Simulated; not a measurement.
Subject: the energy of the reaction as written. Reaction: 192 Si (diamond) → cell A. The sign is products less reactants.

Cell A: a cell of 192 sites of Si (diamond, Fd-3m) with composition Si192, holding two opposite Shockley partial dislocations along the third axis, with reconstructed cores and a strip of stacking fault between them (so 8 sites count as empty and 8 atoms as off the sites, with no separate vacancies or interstitials); atoms over 4.5 Å from these centres sit 0.12 Å off their sites on average, so the host itself has distorted; spin state with PBE: run without spin, k-point mesh 1×1×2.
```
CELL_PARAMETERS angstrom
     26.79736     0.00000     0.00000
      0.00000    18.94860     0.00000
      0.00000     0.00000     7.73573
ATOMIC_POSITIONS crystal
  Si 0.04534 0.03163 0.25934
  Si 0.16951 0.03481 0.01018
  Si 0.12877 0.07518 0.26135
  Si 0.13075 0.20070 0.25452
  Si 0.00346 0.07202 0.00830
  Si 0.00499 0.19701 0.00410
  Si 0.08834 0.24107 0.00468
  Si 0.08940 0.36602 0.00128
  Si 0.21472 0.24403 0.25091
  Si 0.21692 0.37010 0.24186
  Si 0.04619 0.40622 0.25106
  Si 0.17325 0.40902 0.99632
  Si 0.04512 0.03179 0.75888
  Si 0.16979 0.03434 0.51456
  Si 0.12814 0.07689 0.76066
  Si 0.13018 0.20178 0.75353
  Si 0.00321 0.07191 0.50787
  Si 0.00459 0.19681 0.50350
  Si 0.08781 0.24086 0.50288
  Si 0.08871 0.36562 0.49955
  Si 0.21425 0.24429 0.74965
  Si 0.21599 0.37025 0.74016
  Si 0.04698 0.40592 0.75226
  Si 0.17211 0.40908 0.49417
  Si 0.04115 0.53085 0.26017
  Si 0.17061 0.53296 0.03303
  Si 0.12280 0.57368 0.26961
  Si 0.12532 0.69931 0.27059
  Si 0.00100 0.57173 0.00870
  Si 0.00105 0.69672 0.01314
  Si 0.08379 0.74045 0.01961
  Si 0.08491 0.86554 0.01518
  Si 0.20624 0.74959 0.28485
  Si 0.20806 0.87230 0.27319
  Si 0.04389 0.90649 0.26475
  Si 0.16755 0.91031 0.01877
  Si 0.04578 0.53066 0.76651
  Si 0.16389 0.53304 0.51998
  Si 0.12887 0.57454 0.77946
  Si 0.12551 0.69901 0.77253
  Si 0.00344 0.57175 0.51553
  Si 0.00160 0.69670 0.51452
  Si 0.08434 0.74018 0.51998
  Si 0.08527 0.86532 0.51646
  Si 0.20825 0.74003 0.78990
  Si 0.20977 0.86549 0.77613
  Si 0.04346 0.90657 0.76407
  Si 0.16800 0.90950 0.52563
  Si 0.29447 0.03309 0.26293
  Si 0.41979 0.02616 0.00766
  Si 0.37862 0.07044 0.25314
  Si 0.38041 0.19502 0.23112
  Si 0.25330 0.07571 0.01115
  Si 0.25539 0.20108 0.99917
  Si 0.33968 0.23898 0.97784
  Si 0.34202 0.36427 0.95147
  Si 0.46458 0.23160 0.22678
  Si 0.46632 0.35581 0.20270
  Si 0.30256 0.40729 0.20189
  Si 0.42658 0.40259 0.94868
  Si 0.29443 0.03213 0.76363
  Si 0.41966 0.02730 0.50618
  Si 0.37875 0.06930 0.75462
  Si 0.38071 0.19384 0.73328
  Si 0.25355 0.07552 0.51208
  Si 0.25589 0.20095 0.50018
  Si 0.34053 0.23842 0.48048
  Si 0.34346 0.36361 0.45559
  Si 0.46484 0.23101 0.72895
  Si 0.46722 0.35524 0.70785
  Si 0.30068 0.40895 0.69698
  Si 0.42872 0.40091 0.45121
  Si 0.32057 0.52794 0.12793
  Si 0.43407 0.52708 0.88760
  Si 0.36434 0.56951 0.37320
  Si 0.37183 0.69401 0.31213
  Si 0.24423 0.58434 0.15445
  Si 0.24885 0.70182 0.04967
  Si 0.33209 0.74079 0.05811
  Si 0.33383 0.86500 0.03402
  Si 0.45639 0.73233 0.30933
  Si 0.45873 0.85762 0.28296
  Si 0.29246 0.90862 0.27920
  Si 0.41800 0.90158 0.02969
  Si 0.31136 0.53085 0.60861
  Si 0.44499 0.52406 0.40293
  Si 0.35342 0.57254 0.85787
  Si 0.36969 0.69569 0.80959
  Si 0.24127 0.58471 0.47054
  Si 0.24716 0.70544 0.53302
  Si 0.33119 0.74136 0.55295
  Si 0.33357 0.86559 0.53185
  Si 0.45495 0.73299 0.80522
  Si 0.45788 0.85818 0.78033
  Si 0.29286 0.90726 0.78024
  Si 0.41770 0.90276 0.52752
  Si 0.54511 0.02089 0.24966
  Si 0.66964 0.02142 0.99945
  Si 0.62890 0.06179 0.25062
  Si 0.63086 0.18629 0.24203
  Si 0.50394 0.06351 0.99787
  Si 0.50595 0.18798 0.98161
  Si 0.59035 0.22430 0.98761
  Si 0.59217 0.34701 0.97595
  Si 0.71350 0.23106 0.24562
  Si 0.71462 0.35615 0.24120
  Si 0.54956 0.39478 0.21113
  Si 0.67309 0.39729 0.99021
  Si 0.54486 0.02108 0.74873
  Si 0.67027 0.01971 0.50014
  Si 0.62862 0.06226 0.74624
  Si 0.63041 0.18710 0.73517
  Si 0.50398 0.06447 0.49717
  Si 0.50555 0.18934 0.48056
  Si 0.58864 0.23111 0.48467
  Si 0.59016 0.35657 0.47090
  Si 0.71314 0.23128 0.74434
  Si 0.71407 0.35642 0.74083
  Si 0.55125 0.39116 0.72778
  Si 0.67290 0.39759 0.48827
  Si 0.55418 0.51226 0.10636
  Si 0.67561 0.52292 0.99119
  Si 0.62780 0.56364 0.22777
  Si 0.62516 0.68758 0.26448
  Si 0.47784 0.56866 0.13287
  Si 0.49585 0.68930 0.05891
  Si 0.58149 0.72650 0.01894
  Si 0.58369 0.85257 0.00989
  Si 0.70901 0.73058 0.25953
  Si 0.71007 0.85553 0.25613
  Si 0.54302 0.89552 0.26164
  Si 0.66766 0.89590 0.00629
  Si 0.55714 0.51189 0.79026
  Si 0.66954 0.52206 0.48134
  Si 0.63452 0.56356 0.74082
  Si 0.62630 0.68752 0.76664
  Si 0.48705 0.56575 0.65219
  Si 0.49773 0.68765 0.56382
  Si 0.58242 0.72635 0.52064
  Si 0.58416 0.85231 0.51115
  Si 0.70970 0.73098 0.76125
  Si 0.71060 0.85574 0.75792
  Si 0.54252 0.89565 0.76062
  Si 0.66823 0.89481 0.50728
  Si 0.79495 0.02458 0.25250
  Si 0.92024 0.02817 0.00613
  Si 0.87817 0.06843 0.25467
  Si 0.87946 0.19334 0.25060
  Si 0.75307 0.06497 0.00146
  Si 0.75452 0.19011 0.99606
  Si 0.83763 0.23398 0.99969
  Si 0.83843 0.35906 0.99745
  Si 0.96260 0.23713 0.25287
  Si 0.96324 0.36204 0.25100
  Si 0.79736 0.39988 0.24766
  Si 0.92130 0.40284 0.00083
  Si 0.79520 0.02469 0.75293
  Si 0.92000 0.02809 0.50564
  Si 0.87841 0.06851 0.75516
  Si 0.87980 0.19343 0.75139
  Si 0.75329 0.06481 0.50192
  Si 0.75495 0.19003 0.49674
  Si 0.83806 0.23378 0.50037
  Si 0.83881 0.35879 0.49824
  Si 0.96298 0.23732 0.75354
  Si 0.96371 0.36228 0.75182
  Si 0.79681 0.39990 0.74628
  Si 0.92177 0.40284 0.50180
  Si 0.79741 0.52487 0.25211
  Si 0.91876 0.52780 0.00350
  Si 0.87965 0.56880 0.25730
  Si 0.87711 0.69376 0.25997
  Si 0.75726 0.56575 0.00063
  Si 0.75222 0.69038 0.00974
  Si 0.83517 0.73456 0.00980
  Si 0.83581 0.85947 0.00793
  Si 0.95998 0.73754 0.26335
  Si 0.96078 0.86262 0.26111
  Si 0.79342 0.89959 0.25670
  Si 0.91895 0.90326 0.01020
  Si 0.79497 0.52485 0.74527
  Si 0.92098 0.52787 0.50836
  Si 0.87743 0.56873 0.75244
  Si 0.87664 0.69376 0.75900
  Si 0.75263 0.56594 0.49429
  Si 0.75143 0.69068 0.50854
  Si 0.83470 0.73432 0.50899
  Si 0.83543 0.85928 0.50726
  Si 0.95960 0.73781 0.76256
  Si 0.96035 0.86282 0.76043
  Si 0.79382 0.89979 0.75731
  Si 0.91861 0.90317 0.50941
```

Reference: Si (diamond, Fd-3m), 192 atoms in the cell, the relaxed perfect crystal repeated, atoms not moved again, k-point mesh 1×1×2 on the run's own vectors.

Computed with an electronic-structure code (plane waves, PAW), the program's default PAW set, cutoff 420 eV, 500 eV for r2SCAN. The structures are at rest with PBE, within the held lattices; other levels are single points on them. Neutral cells; Fermi-Dirac smearing of at most 0.05 eV in the solids, energies taken to zero width. The lattices are those relaxed with PBE, so at other levels the solids can be strained, which adds to the spread. Larger cells are relaxed from a start prepared with the learned potential CHGNet till forces fall under 0.03 eV/Å, which some starts already meet. A dispersion term (D3(BJ), or D4 for r2SCAN) was computed beside these levels and is taken off wherever the name lacks it. The PAW files were made for PBE and serve at the other functionals too. Space groups of crystals are read within 0.01 Å. Static lattices, no vibrational contributions. No structure search was made; lower ones may exist. No correction for cell size. The host distorts throughout a defect's cell, so the value holds the energy of that distortion too.

Problem. Estimate the value that HSE06 returns for this input.

Solution. 5.57 eV, for 192 Si (diamond) → cell A.

Problem. What do the other levels give, and how wide is the spread?

Solution. 
| Functional | value (eV) | less HSE06 |
|---|---|---|
| PBE | 4.96 | -0.61 |
| r2SCAN | 5.60 | 0.03 |

The levels shown span 0.64 eV, from PBE (4.96) to r2SCAN (5.60).

The program is a quantum-chemistry and plane-wave code.
